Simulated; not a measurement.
Adsorption energy and surface dipole of H on the 1x1 (0001) surface of TiB2 (cut with top plane 2 B), one in a 2x2 cell, started at the site 'top B', worked from the runs' numbers; total energies count from the potentials' own zero.

These are PBE (plane waves to 420 eV, PAW) values and carry that method's errors.

Set-up: 45 atoms, 9.5 Å thick at the start under the adsorbate (thin: gaps and levels are the slab's own); mesh 5x5x1; 0.1 eV smearing; dipole correction on; 20 atoms held, the rest relaxed; symmetry of the start imposed; no spin, no spin-orbit, no U, no dispersion correction. At the end it is bonded to B. In PBE it is, or lies within 0.03 eV of, the lowest of the starts that converged.

```csv
quantity,value
slab with the adsorbate,-35028.676 eV
"clean slab, same cell and mesh",-35011.916 eV
"reference, ½ H2(g)",-15.872 eV
area of the cell,31.85 Å²
change of the step from the bottom to the top vacuum level,-0.384 eV
```

### Question
What is the adsorption energy against this reference?

### Answer
E(slab + adsorbate) − E(slab) − E(reference) = -0.89 eV, so in this state the adsorbate is more stable than in the reference, at a coverage of 3.14 a nm².

### Question
What dipole does adsorption add to the slab along the outward normal (Helmholtz relation, ε₀ = 0.005526 e/(V·Å))?

### Answer
p = −ε₀·A·ΔV = 0.068 e·Å = 0.32 D; its positive end points to the vacuum, which lowers the vacuum level.
